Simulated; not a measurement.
Data:

```
CELL_PARAMETERS angstrom
      3.10470     0.00000     0.00000
     -1.55235     2.54568     0.00000
      0.00000     0.00000     4.65386
ATOMIC_POSITIONS crystal
  Ti 0.32337 0.64675 0.75000
  Ti 0.67663 0.35325 0.25000
```

No spin polarisation.

Calculations: PBE, PAW, 420 eV (no SOC), earlier PAW set. Γ-centred 23×23×13 mesh, Fermi–Dirac width 0.1 eV.

Problem. Estimate the space group.

Solution. Cmcm (No. 63).

Problem. What pressure (mean of the normal stresses, compression positive) does the calculation give?

Solution. -5.5 GPa.

The cells carry an imposed strain or load. No phonon test of stability was made. All final runs are without spin polarisation. The cell was made from Ti in the hcp (Mg type) structure (space group P6_3/mmc, No. 194) by this change: uniaxial strain ε_xx = +5.62 %.
